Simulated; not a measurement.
Zinc-blende InN (metastable phase) was calculated with RPBE (PAW).

The input as run:

Input:
```yaml
crystal:
  lattice:
    - [0.0, 2.5113011496, 2.5113011496]
    - [2.5113011496, 0.0, 2.5113011496]
    - [2.5113011496, 2.5113011496, 0.0]
  atoms:
    - { symbol: In, position: [0.0, 0.0, 0.0] }
    - { symbol: N, position: [0.25, 0.25, 0.25] }
basis:
  ecutwfc: 520
  ecutrho_ratio: 4
  xc_grid: 2
kpoints:
  mp_grid: { grid: [12, 12, 12] }
hamiltonian:
  xc: rpbe
  dispersion: none
  pseudopotentials: { kind: paw }
scf:
  occupations: { method: fermi_dirac, width: 0.01 }
  convergence: { dr2_threshold: 0.0000000002 }
output:
  forces: true
  stress: true
  eigenvalues: true
```

Output (set-up and result lines):

```
Crystal: 2 atoms, lattice volume = 31.676 Å³
Basis set: ecut = 520 eV, 869 PW (Γ), exchange–correlation on 54×54×54 points (8 copies of the dense FFT grid, shifted against one another)
Bands: 13, of which v1, the nominal top of the filled ones, is band 9 counted from 1 (8 counted from 0)
Symmetry: 24 space group operations
Space group: F-43m (ITA 216), of the structure as read, at distance tolerance 3.2e-5 Å
k-points: 72 of 1728 (time reversal used)
Functional: x = rpbe, c = pbe(β = 0.06672455060314922)
SCF iter   1: F=—  HF=-5991.511365 eV  |F-HF|=—  |Δ(HF+E_count)|=         —  Δρ=2.82e-3  dr2=1.55e-3
SCF iter   2: F=—  HF=-5991.510566 eV  |F-HF|=—  |Δ(HF+E_count)|=   7.99e-4  Δρ=8.42e-4  dr2=9.46e-5
  ...
SCF iter   5: F=—  HF=-5991.510745 eV  |F-HF|=—  |Δ(HF+E_count)|=   2.33e-6  Δρ=6.69e-6  dr2=1.10e-8
SCF iter   6: F=-5991.510745 eV  HF=-5991.510745 eV  |F-HF|=6.64e-11  |Δ(HF+E_count)|=   1.63e-8  Δρ=3.77e-7  dr2=3.40e-11
SCF 1 converged in 6 iterations: F = -5991.510745 eV  dr2 = 3.40e-11
SCF converged after 6 iterations
Free energy (F): -5991.510745 eV
Internal energy: -5991.510721 eV  (E = F + TS)
E sigma→0 (E₀):  -5991.510733 eV
Fermi energy:    9.346934 eV
--- Forces (eV/Å), atoms counted from 1 ---
  atom   1  In     0.00000000    -0.00000000    -0.00000000
  atom   2  N     -0.00000000     0.00000000     0.00000000
--- Stress (GPa, compression-positive) ---
        5.042517       0.000000      -0.000000
       -0.000000       5.042517       0.000000
       -0.000000       0.000000       5.042517
  P = ⅓ Tr σ = 5.0425 GPa (50.425 kbar)
```

The cell is one volume of an energy–volume scan, off the minimum.

The PAW data were made under PBE.

Note: the gap of the solid is closed in this run. Note: the run finds no gap at this volume, although the solid has one.
